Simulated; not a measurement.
Cell and atoms of amorphous Ta24N24Cu:

```
CuTa24N24
1.0
    8.42232     0.00000     0.00000
    0.00000     8.42232     0.00000
    0.00000     0.00000     8.42232
Ta N Cu
24 24 1
Direct
  0.80501   0.58512   0.51714
  0.66075   0.24356   0.18100
  0.47813   0.73258   0.53623
  0.17953   0.78147   0.35133
  0.41749   0.52132   0.81560
  0.04476   0.12517   0.15336
  0.89963   0.74080   0.92114
  0.87304   0.09432   0.82222
  0.55970   0.86578   0.87988
  0.19644   0.96299   0.87287
  0.48004   0.19040   0.87553
  0.03148   0.49589   0.20756
  0.13243   0.68832   0.67288
  0.84365   0.25940   0.48700
  0.37861   0.03833   0.18790
  0.31263   0.70616   0.06910
  0.83024   0.92389   0.53179
  0.75618   0.42415   0.81912
  0.64873   0.59513   0.12826
  0.75726   0.90529   0.19301
  0.14316   0.08415   0.49095
  0.13910   0.32067   0.86159
  0.21413   0.40211   0.52478
  0.48534   0.13508   0.52156
  0.25490   0.16963   0.01869
  0.35249   0.94323   0.43093
  0.67416   0.07011   0.99457
  0.91911   0.29866   0.99111
  0.37713   0.31419   0.67988
  0.18522   0.50739   0.01399
  0.93646   0.56866   0.74618
  0.07166   0.28285   0.34498
  0.04656   0.93808   0.67107
  0.99354   0.94478   0.33410
  0.77131   0.43590   0.30774
  0.04824   0.59555   0.44302
  0.03286   0.26393   0.64635
  0.69874   0.08156   0.38073
  0.68117   0.21860   0.69449
  0.56559   0.39756   0.98979
  0.44702   0.25764   0.30658
  0.60488   0.56770   0.66186
  0.96947   0.95241   0.00694
  0.67529   0.76303   0.39681
  0.52164   0.82555   0.12637
  0.34570   0.76838   0.78717
  0.76586   0.86699   0.76041
  0.88031   0.68849   0.15647
  0.39194   0.49066   0.29309
```

All values below come from PBE, scalar-relativistic without spin-orbit coupling (plane waves to 420 eV, PAW). Neutral PBE cell, which sets pressure and energy: sampling: a 2×2×2 Γ-centred mesh; Fermi-Dirac width 0.1 eV; no spin polarisation, though the count of electrons is odd.

A CHGNet melt-quench gave the starting glass, which DFT then relaxed. N atoms were pushed apart under 1.9 Å during the dynamics, to hinder bonds among them. The hot cell started wider than the set density and was brought back towards it in steps. It is the lowest in DFT energy of 2 quenches. It is a model cell: composition and starting density were chosen by hand, and all elements were melted together. No dispersion term was used. Its density started from a set value of 14.64 and ended at 13.18 g/cm³. The simulated quench (nominally 390 K/ps over its main leg) is rapid and tends to freeze in more defects than a deposited or slowly cooled glass has. A cell of this size samples the disorder only roughly. The volume was free in the relaxation, at fixed shape.

### Question
Give the pressure, the energy against reference phases and the spacing of the highest filled and lowest empty levels.

### Answer

```yaml
Pressure on a 2×2×2 Γ-centred mesh: 0.11 GPa
Largest force and stress component on that mesh (the relaxation ran on one k-point at (1/4, 1/4, 1/4)): 0.43 eV/Å and 7.9 GPa
Energy relative to epsilon TaN + fcc Cu (lowest mix at this level among the phases computed, not always the ambient ones): 0.458 eV/atom
Gap on a 2×2×2 Γ-centred mesh (PBE): none (the bands overlap, as in a metal)
```

Bonds are counted up to Ta-Ta 3.12 Å, Ta-N 2.76 Å, Ta-Cu 3.01 Å, N-N 1.70 Å, N-Cu 2.44 Å, Cu-Cu 2.90 Å. Two cations that share two anions don't count as bonded, nor two that share one unless they lie closer than Ta-Ta 3.04 Å, Ta-Cu 2.93 Å, Cu-Cu 2.82 Å.
